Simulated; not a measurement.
# One structure in several materials: (10-10) film, 6 layers, bare, biaxial strain +3.0 %

Computed with PBE (plane waves to 420 eV, PAW).

Model cells with vacuum, each cut from its own PBE crystal and relaxed in the symmetry of the start; in-plane lattice held, smallest surface cell. Spin was allowed only where a name says so.

Scalar-relativistic, no spin-orbit coupling.

```
material                                   gap (eV)
---------------------------------------  ----------
BN (wurtzite, the less common polytype)  (withheld)
AlN (wurtzite)                                 2.52
SiC (wurtzite, 2H)                       (withheld)
GaN (wurtzite)                                 1.15
```

Q: What belongs in the gaps?

A: 
- BN (wurtzite, the less common polytype), gap (eV): 3.82
- SiC (wurtzite, 2H), gap (eV): 1.49
